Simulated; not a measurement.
An input for Ta (hexagonal close-packed start, 16-atom cell):

Input:
```yaml
crystal:
  lattice:
    - [0.000000202, -5.188079715, -4.837550509]
    - [-0.000000196, 5.188079637, -4.837550424]
    - [5.990679023, -0.000000191, 4.837550461]
  atoms:
    - { symbol: Ta, position: [0.583333302, 0.416666782, 0.250000067] }
    - { symbol: Ta, position: [0.208333343, 0.541666754, 1.000000047] }
    - { symbol: Ta, position: [0.708333291, 0.041666715, 1.000000186] }
    - { symbol: Ta, position: [0.333333226, 0.166666622, 0.74999992] }
    - { symbol: Ta, position: [0.458333258, 0.791666759, 0.499999995] }
    - { symbol: Ta, position: [0.958333231, 0.291666664, 0.499999864] }
    - { symbol: Ta, position: [0.083333419, 0.916666734, 0.249999978] }
    - { symbol: Ta, position: [0.833333394, 0.666666729, 0.750000136] }
    - { symbol: Ta, position: [0.541666685, 0.208333205, 0.499999995] }
    - { symbol: Ta, position: [0.166666705, 0.333333374, 0.249999931] }
    - { symbol: Ta, position: [0.666666535, 0.83333319, 0.249999937] }
    - { symbol: Ta, position: [0.291666693, 0.958333308, 0.000000001] }
    - { symbol: Ta, position: [0.416666721, 0.583333329, 0.750000033] }
    - { symbol: Ta, position: [0.916666746, 0.083333251, 0.74999997] }
    - { symbol: Ta, position: [0.041666779, 0.708333358, 0.500000069] }
    - { symbol: Ta, position: [0.791666666, 0.458333229, -0.000000132] }
basis:
  ecutwfc: 500
  ecutrho_ratio: 4
  xc_grid: 4
kpoints:
  mp_grid: { grid: [6, 6, 6] }
hamiltonian:
  xc: r2scan
  dispersion: none
  pseudopotentials: { kind: paw }
scf:
  n_extra_bands: 31
  occupations: { method: fermi_dirac, width: 0.05 }
output:
  forces: true
  stress: true
relax:
  f_tol: 0.03
  max_steps: 90
  cell: { stress_tol: 0.15 }
```

Method: r2SCAN (plane waves to 500 eV, PAW). Scalar-relativistic, without spin–orbit coupling; the runs are not spin-polarised. Its k-point mesh 6×6×6, Fermi–Dirac width 0.05 eV.

### Question
What does the end of the output print (band table and long remarks left out, numbers rounded to eight decimals)?

### Answer
```
SCF converged after 5 iterations
Free energy (F): -159109.194119 eV
Harris-Foulkes:  -159109.194119 eV  (|F-HF|=4.66e-10)
Internal energy: -159109.046355 eV  (E = F + TS)
E sigma→0 (E₀):  -159109.120237 eV
Entropy (-TS):   -0.147764 eV (-9.235 meV/atom)
Fermi energy:    18.424855 eV
--- Per-component energies (eV) ---
  E_band       = -1873.083461
  E_kinetic    = 5870.840704
  E_local      = -8780.031856  (includes V_loc(G=0)·N_el)
  E_nonlocal   = 239.673572
  E_hartree    = 3048.740850
  E_xc         = -3270.438775
  E_vxc        = -3552.822029  (∫ρ·V_xc dr)
  E_paw        = -134767.984721  (= ΣΔE_a)
  E_vpaw       = -1927.722512  (= ΣTr[D̂ρ^β])
  E_aug_tail   = 0.001364  (compensation charges beyond the density's cutoff)
  E_vtau       = 179.495291  (kinetic-family band-sum trace: ∫τ·v_τ [+ j·A + Jᵃ·Aᵃ] dr)
  E_ewald      = -21437.747009
  E_core_change = -12.100484  (= ΣΔE_core)
  E_smearing   = -0.147764  (= −TS)
  E_closure    = 0.000000  (closes the sum)
  Σ components = -159109.194119   (vs F -159109.194119, Δ=0.00e0)
--- Forces (eV/Å), atoms counted from 1 ---
  atom   1  Ta     0.00000000     0.00211417     0.00000000
  atom   2  Ta     0.00000000     0.00211417     0.00000000
  atom   3  Ta     0.00000000     0.00211417     0.00000000
  atom   4  Ta     0.00000000     0.00211417     0.00000000
  atom   5  Ta     0.00000000     0.00211417     0.00000000
  atom   6  Ta     0.00000000     0.00211417     0.00000000
  atom   7  Ta     0.00000000     0.00211417     0.00000000
  atom   8  Ta     0.00000000     0.00211417     0.00000000
  atom   9  Ta    0.00000000    -0.00211417    0.00000000
  atom  10  Ta    0.00000000    -0.00211417    0.00000000
  atom  11  Ta    0.00000000    -0.00211417    0.00000000
  atom  12  Ta    0.00000000    -0.00211417    0.00000000
  atom  13  Ta    0.00000000    -0.00211417    0.00000000
  atom  14  Ta    0.00000000    -0.00211417    0.00000000
  atom  15  Ta    0.00000000    -0.00211417    0.00000000
  atom  16  Ta    0.00000000    -0.00211417    0.00000000
  max |Σ_I F_I| component: 6.94e-18 eV/Å
--- Stress (GPa, compression-positive) ---
        0.119548      0.000000      0.000000
       0.000000       0.069988       0.000000
       0.000000       0.000000       0.055880
  P = ⅓ Tr σ = 0.0818 GPa (0.818 kbar)
--- Relaxed structure (13 steps of the walk, 13 accepted, 1 SCFs on fresh bases) ---
  F+E_penalty+E_count = -159109.19411930 eV   max|allowed force component| = 2.114e-3 eV/Å   (the final SCF, on the basis selected at the relaxed cell)
  cell:  # Å, volume = 288.7804 Å³
    - [0.0, -4.67421497, -4.67453183]
    - [0.0, 4.67421497, -4.67453182]
    - [6.60831870, 0.0, 4.67453182]
  atoms:
    - { symbol: Ta, position: [0.62503924, 0.37496076, 0.25] }
    - { symbol: Ta, position: [0.25003924, 0.49996076, 1.0] }
    - { symbol: Ta, position: [0.75003924, -3.92380358e-5, 1.00000000] }
    - { symbol: Ta, position: [0.37503924, 0.12496076, 0.75] }
    - { symbol: Ta, position: [0.50003924, 0.74996076, 0.50000000] }
    - { symbol: Ta, position: [1.00003924, 0.24996076, 0.50000000] }
    - { symbol: Ta, position: [0.12503924, 0.87496076, 0.25000000] }
    - { symbol: Ta, position: [0.87503924, 0.62496076, 0.75000000] }
    - { symbol: Ta, position: [0.49996076, 0.25003924, 0.5] }
    - { symbol: Ta, position: [0.12496076, 0.37503924, 0.25000000] }
    - { symbol: Ta, position: [0.62496076, 0.87503924, 0.25000000] }
    - { symbol: Ta, position: [0.24996076, 1.00003924, 0.0] }
    - { symbol: Ta, position: [0.37496076, 0.62503924, 0.75000000] }
    - { symbol: Ta, position: [0.87496076, 0.12503924, 0.75000000] }
    - { symbol: Ta, position: [-3.92380358e-5, 0.75003924, 0.5] }
    - { symbol: Ta, position: [0.74996076, 0.50003924, 0.0] }
```

The relaxation left the hexagonal close-packed start and ended in the body-centred cubic structure (Im-3m), so the energies, forces and stress above are those of bcc Ta.

Cost: about 50 core-minutes (a rough figure).
